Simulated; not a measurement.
**Fermi-surface data of Ag (P6_3/mmc)**

Input:

```yaml
crystal:
  lattice:
    - [2.87430, 0.00000, 0.00000]
    - [-1.43715, 2.48921, 0.00000]
    - [0.00000, 0.00000, 9.33051]
  atoms:
    - { symbol: Ag, position: [0.00000, 0.00000, 0.00000] }
    - { symbol: Ag, position: [0.00000, 0.00000, 0.50000] }
    - { symbol: Ag, position: [0.33333, 0.66667, 0.25000] }
    - { symbol: Ag, position: [0.66667, 0.33333, 0.75000] }
```

Computed with PBEsol with spin-orbit coupling, rigid bands (plane waves, PAW). Condition of this run: spin-orbit coupling switched on. Cell: cell and atoms relaxed with PBEsol.

| Quantity | Result |
|---|---|
| density of states at the Fermi level | 1.09 states/(eV·cell), both spins |
| bare Sommerfeld coefficient | 0.64 mJ/(mol of atoms·K²) |
| Drude plasma energy | 8.9 eV |
| root-mean-square Fermi velocity | 1.4e6 m/s |
| resistivity times τ | 6.2 (x), 6.2 (y), 6.0 (z) ×10⁻²² Ω·m·s |

A metal at this level (no band gap); rigid bands, thermally averaged at 300 K, both spins. τ is one relaxation time for all states.

Ag (P6_3/mmc) is not the form stable at room temperature and pressure; it is a metastable, high-pressure, high- or low-temperature or hypothetical form.
